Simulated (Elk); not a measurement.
Worked example: self-consistent single point of a MoS2 monolayer in vacuum (P1, 3 atoms in the cell) in Elk.

Method of the run: LDA (PW92), all-electron FP-LAPW, Elk's shipped species files, APW+lo basis with extra local orbitals in Elk 10.2.4.

The change in words: atoms moved at random. Reference geometry:
```
CELL_PARAMETERS angstrom
      3.14497     0.00000     0.00000
     -1.57248     2.72362     0.00000
      0.00000     0.00000    17.12138
ATOMIC_POSITIONS crystal
  Mo 0.00000 0.00000 0.00000
  S  0.33333 0.66667 0.08949
  S  0.33333 0.66667 0.91051
```

Reference input (self-consistent single point, DFT, LDA (PW92), all-electron FP-LAPW, Elk's shipped species files, APW+lo basis with extra local orbitals): xctype = 3; rgkmax = 7.5; stype = 0; swidth = 0.0001 Ha; ngridk = 6 6 1; tforce = true; gmaxvr = 18 1/bohr; lmaxapw = 10; lmaxo = 8; nxlo = 2; lorbcnd = true; lradstp = 2. This run's input differs from it in these lines:

```diff
@@ -51,7 +51,7 @@
   1   : natoms; atposl, bfcmt below
-  0.0000000000  0.0000000000  0.0000000000    0.0 0.0 0.0
+  -0.0014230000  0.0026650000  0.0012340000    0.0 0.0 0.0
   'S.in'   : spfname
   2   : natoms; atposl, bfcmt below
-  0.3333333333  0.6666666667  0.0894900000    0.0 0.0 0.0
-  0.3333333333  0.6666666667  0.9105100000    0.0 0.0 0.0
+  0.3378810000  0.6846120000  0.0875410000    0.0 0.0 0.0
+  0.3302080000  0.6460570000  0.9112250000    0.0 0.0 0.0
```

Log, with long lists cut:

```
│ Self-consistent loop started │
│ Loop number : 1 │
 total energy                :     -4831.35026567
│ Loop number : 2 │
 total energy                :     -4832.09291038
RMS change in Kohn-Sham potential (target) :   0.1685681529     (  0.1000000000E-05)
Absolute change in total energy (target)   :   0.7426447047     (  0.1000000000E-03)
│ Loop number : 3 │
 total energy                :     -4834.01631338
RMS change in Kohn-Sham potential (target) :   0.1350638050     (  0.1000000000E-05)
Absolute change in total energy (target)   :    2.109064181     (  0.1000000000E-03)
│ Loop number : 4 │
   [... lines left out ...]
Absolute change in total energy (target)   :   0.5853855600E-03 (  0.1000000000E-03)
│ Loop number : 17 │
 total energy                :     -4841.54892111
RMS change in Kohn-Sham potential (target) :   0.1985757328E-06 (  0.1000000000E-05)
Absolute change in total energy (target)   :   0.1492458705E-03 (  0.1000000000E-03)
│ Loop number : 18 │
 total energy                :     -4841.54892898
RMS change in Kohn-Sham potential (target) :   0.8675145607E-07 (  0.1000000000E-05)
Absolute change in total energy (target)   :   0.4518728565E-04 (  0.1000000000E-03)
Convergence targets achieved

│ Loop number : 19 │

Energies :
 Fermi                       :    -0.376191529931E-01
 total energy                :     -4841.54891364

Density of states at Fermi energy :   0.8593252162E-05
 (states/Hartree/unit cell)

Estimated indirect band gap :   0.5431316419E-01
 from k-point      1 to k-point     15
Estimated direct band gap   :   0.6212331520E-01
 at k-point     29

Charges :
 core                        :    48.00000000
 valence                     :    26.00000000
 interstitial                :    6.248615199
 muffin-tins (core leakage)
  species :    1 (Mo)
   atom    1                 :    39.91104352     (  0.2315384364E-05)
  species :    2 (S)
   atom    1                 :    13.93920110     (  0.2962410171E-03)
   atom    2                 :    13.90114018     (  0.2947316238E-03)
   [... lines left out ...]
   total force               :     0.00100070   -0.00882396    0.02344327
   total magnitude           :     0.02506892
  atom :    2
   Hellmann-Feynman          :    -0.00229743    0.00674464   -0.53482681
   IBS                       :    -0.00336898    0.00612962    0.53182318
   total force               :    -0.00566640    0.01287426   -0.00300363
   total magnitude           :     0.01438320
```

The run converged in 19 iterations. The count includes the last loop, which Elk runs after its targets are met. Against the reference run the gap on the mesh goes from 1.673 to 1.478 eV.

The starting cell comes from a database of computed structures (which also holds hypothetical and non-ambient phases and stackings), without a prior relaxation at this level. Its lattice was rescaled by a random factor within 2.5 % of one. For this run, on top of that: atoms moved at random. Values depend on the basis (sphere radii, cutoffs, local orbitals), which need not be converged.

Cost on one core of a shared machine: roughly 20 min.
